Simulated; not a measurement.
Start of a relaxation of zinc blende ZnTe, (001) cell, strained to CdTe -3.0% (held in plane at the lattice of CdTe strained by -3 %):

```xyz
4
Lattice="4.5394 0.0000 0.0000 0.0000 4.5394 0.0000 0.0000 0.0000 6.0077" Properties=species:S:1:pos:R:3 pbc="T T T"
Zn     0.0000     0.0000     0.0000
Te     2.2697     0.0000     1.5019
Zn     2.2697     2.2697     3.0038
Te     0.0000     2.2697     4.5057
```

Method: PBE (plane waves to 420 eV, PAW). Spin–orbit coupling is left out. Its k-point mesh 7×7×5, Fermi–Dirac width 0.01 eV.

Held fixed: cell quantities a, b, angles; free forces relaxed under 0.01 eV/Å.

What does it relax into, and how much energy is released?

The energy falls by 0.004 eV, and the end has space group I-4m2, which the start had and the run cannot lower.

```xyz
4
Lattice="4.5394 0.0000 0.0000 0.0000 4.5394 0.0000 0.0000 0.0000 5.9166" Properties=species:S:1:pos:R:3 pbc="T T T"
Zn     0.0000     0.0000     0.0000
Te     2.2697     0.0000     1.4792
Zn     2.2697     2.2697     2.9583
Te     0.0000     2.2697     4.4375
```
